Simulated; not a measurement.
Symmetric slabs, relaxed from ideal cuts in 1x1 cells, of III-V compounds: surface energy (J/m²) by functional, in the program (plane waves, PAW). All structures are PBE's; the other columns are single points with references at the same level. No spin-orbit coupling, Hubbard U or dispersion. HSE06 ran on coarser k-meshes, which may carry part of its shift. A star marks a polymorph or high-symmetry phase that is not the 0 K ground state.

```json
[
 {"system": "zinc-blende InN* (110) (cut with In + N on top), ideal cut with outer spacing 1.79 Å", "PBE": "1.27", "LDA": "1.54", "PBEsol": "(withheld)", "RPBE": "1.11", "r2SCAN": "1.50", "HSE06": "1.40"},
 {"system": "wurtzite InN (10-10) (cut with In + N on top), ideal cut with outer spacing 1.03 Å", "PBE": "1.19", "LDA": "(withheld)", "PBEsol": "1.30", "RPBE": "1.07", "r2SCAN": "(withheld)", "HSE06": "–"},
 {"system": "wurtzite InN (11-20) (cut with 2 In + 2 N on top), ideal cut with outer spacing 1.79 Å", "PBE": "1.25", "LDA": "(withheld)", "PBEsol": "1.39", "RPBE": "1.10", "r2SCAN": "1.48", "HSE06": "1.40"},
 {"system": "zinc-blende AlSb (110) (cut with Al + Sb on top), ideal cut with outer spacing 2.20 Å", "PBE": "0.54", "LDA": "(withheld)", "PBEsol": "0.62", "RPBE": "0.46", "r2SCAN": "0.65", "HSE06": "0.62"}
]
```

### Question
Fill in the missing entries.

### Answer

- zinc-blende InN* (110) (cut with In + N on top), ideal cut with outer spacing 1.79 Å, PBEsol: 1.41
- wurtzite InN (10-10) (cut with In + N on top), ideal cut with outer spacing 1.03 Å, LDA: 1.40
- wurtzite InN (10-10) (cut with In + N on top), ideal cut with outer spacing 1.03 Å, r2SCAN: 1.39
- wurtzite InN (11-20) (cut with 2 In + 2 N on top), ideal cut with outer spacing 1.79 Å, LDA: 1.52
- zinc-blende AlSb (110) (cut with Al + Sb on top), ideal cut with outer spacing 2.20 Å, LDA: 0.69

The rows are a random draw from the class, without slabs that broke up, higher cuts of a face and adsorbates that left their site. Mean shift from PBE over these rows: LDA 0.23 J/m² (from 0.15 to 0.28, 4 rows); PBEsol 0.12 J/m² (from 0.08 to 0.14, 4 rows); RPBE -0.13 J/m² (from -0.15 to -0.08, 4 rows); r2SCAN 0.19 J/m² (from 0.11 to 0.23, 4 rows); HSE06 0.12 J/m² (from 0.08 to 0.15, 3 rows).

The program is a first-principles code.
